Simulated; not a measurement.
**Short convergence ladders for LaNi2B2C (I4mm, 6 atoms in the cell)**

```xyz
6
Lattice="-1.8798 1.8798 4.8846 1.8798 -1.8798 4.8846 1.8798 1.8798 -4.8846" Properties=species:S:1:pos:R:3 pbc="T T T"
La     0.0000     0.0000     0.0500
Ni     0.0000     1.8798     2.4423
Ni     1.8798     0.0000     2.4423
B      0.0000     0.0000     3.4010
B      0.0000     0.0000     6.3683
C      0.0000     0.0000     4.8846
```

Base method: PBEsol, default PAW files made with PBE (plane waves).

Base settings: basis.ecutwfc = 30.9 Ry; kpoints.mp_grid.grid = 12 12 12; hamiltonian.xc = pbesol; hamiltonian.pseudopotentials = {kind: paw} (the program's default PAW files); scf.occupations.method = fermi_dirac; scf.occupations.width = 0.0073 Ry.

The count of work is k-points × plane waves × bands × iterations; it is no time. Core times come from one kind of shared machine, to one figure; runs under 30 s give none.

**The k-point mesh**

The second cell is the first with its lattice scaled by 0.98.

Only quantities that move along the ladder and can be compared are tabulated.

| kpoints.mp_grid.grid | free energy less the last step's (meV/atom) | energy of the compressed cell less the first (meV/atom) | pressure (GPa) | largest difference of a force vector from the last step's (eV/Å) | count of work / last |
|---|---|---|---|---|---|
| 2 2 2 | -120.74 | 7.19 | -3.99 | 0.652 | 0.0083 |
| 3 3 3 | -16.68 | 17.96 | -1.72 | 0.208 | 0.013 |
| 4 4 4 | 0.29 | 18.74 | -1.52 | 0.026 | 0.023 |
| 6 6 6 | -0.80 | 18.67 | -1.53 | 0.019 | 0.062 |
| 8 8 8 | 0.35 | 18.82 | -1.49 | 0.023 | 0.12 |
| 10 10 10 | -0.04 | 18.78 | -1.50 | 0.012 | 0.21 |
| 12 12 12 | 0.01 | 18.74 | -1.51 | 0.002 | 0.34 |
| 18 18 18 | 0.00 | 18.76 | -1.50 | 0.000 | 1.0 |

Coarsest kpoints.mp_grid.grid that holds the free energy within 5 meV/atom of the last step, with all finer ones: 4 4 4, at 0.023 of the last step's count of work; the step before is off by 17 meV/atom.

Coarsest kpoints.mp_grid.grid that holds the forces within 0.005 eV/Å of the last step, with all finer ones: 12 12 12, at 0.34 of the last step's count of work; the step before is off by 0.012 eV/Å.

Coarsest kpoints.mp_grid.grid that holds the energy of the compressed cell less the first within 0.2 meV/atom of the last step, with all finer ones: 4 4 4, at 0.023 of the last step's count of work; the step before is off by 0.80 meV/atom.

The energy difference between the two cells stays within 1 meV/atom of the last step's from 3 3 3 on, the total only from 4 4 4 on: much of the error is common to both cells and cancels.

**The k-point mesh at a smearing width of 0.05 eV**

In this ladder: scf.occupations.width = 0.0037 Ry.

The second cell is the first with its lattice scaled by 0.98.

Only quantities that move along the ladder and can be compared are tabulated.

| kpoints.mp_grid.grid | free energy less the last step's (meV/atom) | energy of the compressed cell less the first (meV/atom) | pressure (GPa) | largest difference of a force vector from the last step's (eV/Å) | count of work / last | core time / last (rough) |
|---|---|---|---|---|---|---|
| 4 4 4 | 0.60 | 18.82 | -1.51 | 0.008 | 0.010 | – |
| 5 5 5 | 0.86 | 18.86 | -1.50 | 0.142 | 0.017 | – |
| 6 6 6 | -1.89 | 18.49 | -1.58 | 0.013 | 0.032 | – |
| 9 9 9 | 0.24 | 18.54 | -1.55 | 0.001 | 0.071 | – |
| 13 13 13 | 0.08 | 18.55 | -1.55 | 0.009 | 0.18 | 0.2 |
| 16 16 16 | -0.02 | 18.57 | -1.55 | 0.000 | 0.33 | 0.3 |
| 24 24 24 | 0.00 | 18.58 | -1.54 | 0.000 | 1.0 | 1 |

Coarsest kpoints.mp_grid.grid that holds the energy of the compressed cell less the first within 0.2 meV/atom of the last step, with all finer ones: 6 6 6, at 0.032 of the last step's count of work; the step before is off by 0.29 meV/atom.

Coarsest kpoints.mp_grid.grid that holds the free energy within 0.5 meV/atom of the last step, with all finer ones: 9 9 9, at 0.071 of the last step's count of work; the step before is off by 1.9 meV/atom.

The energy difference between the two cells stays within 1 meV/atom of the last step's from 4 4 4 on, the total only from 9 9 9 on: much of the error is common to both cells and cancels.

**The mesh under tetrahedron occupations**

In this ladder: scf.occupations.method = tetrahedron; scf.occupations.width = default.

Only quantities that move along the ladder and can be compared are tabulated.

```csv
kpoints.mp_grid.grid,free energy less the last step's (meV/atom),largest difference of a force vector from the last step's (eV/Å),count of work / last,core time / last (rough)
5 5 5,-0.98,0.081,0.020,–
6 6 6,-0.03,0.012,0.032,–
8 8 8,-0.04,0.001,0.063,–
12 12 12,0.00,0.008,0.17,0.2
19 19 19,-0.03,0.000,0.59,0.6
23 23 23,0.00,0.000,1.0,1
```

Coarsest kpoints.mp_grid.grid that holds the free energy within 0.5 meV/atom of the last step, with all finer ones: 6 6 6, at 0.032 of the last step's count of work; the step before is off by 0.98 meV/atom.

Coarsest kpoints.mp_grid.grid that holds the forces within 0.005 eV/Å of the last step, with all finer ones: 19 19 19; the step before is off by 0.008 eV/Å.

On the base run: the starting cell comes from a database of computed structures (which also holds hypothetical and non-ambient phases and stackings), without a prior relaxation at this level. Its lattice was rescaled by up to half a per cent. One atom was moved a little off its site on purpose. Spin polarisation is off. The program's pressure includes its estimate of the finite-basis (Pulay) stress.

Keys are those of the program.
